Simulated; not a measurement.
**A computed series for ZnSnP2: response to strain and stress**

Take ZnSnP$_{2}$ in the chalcopyrite structure (space group I-42d, No. 122; a = 5.622 Å, c = 11.282 Å) as the base. Axes: x, y, z lie along a, b, c of the conventional cell.

Strains are applied to the cell and any free atomic positions relax; under biaxial strain the out-of-plane vector relaxes too; under stress the whole cell relaxes.

Calculations: PBEsol (plane waves to 420 eV, PAW, spin-orbit coupling left out), earlier PAW set.

Candidates:
(a) uniaxial stress, 0.5 GPa tension along z
(b) isotropic strain −3.56 %
(c) uniaxial strain ε_zz = −0.45 %
(d) biaxial strain +4.05 %, plane normal [001], relaxed out of plane

Base values:

Band gap: 0.79 eV

Order them by band gap, lowest first.

(d) biaxial strain +4.05 %, plane normal [001], relaxed out of plane (0.40 eV), (a) uniaxial stress, 0.5 GPa tension along z (0.76 eV), (c) uniaxial strain ε_zz = −0.45 % (0.81 eV), (b) isotropic strain −3.56 % (0.95 eV)

Beyond what the load breaks, stability against distortions was not tested.

The program is an electronic-structure code.
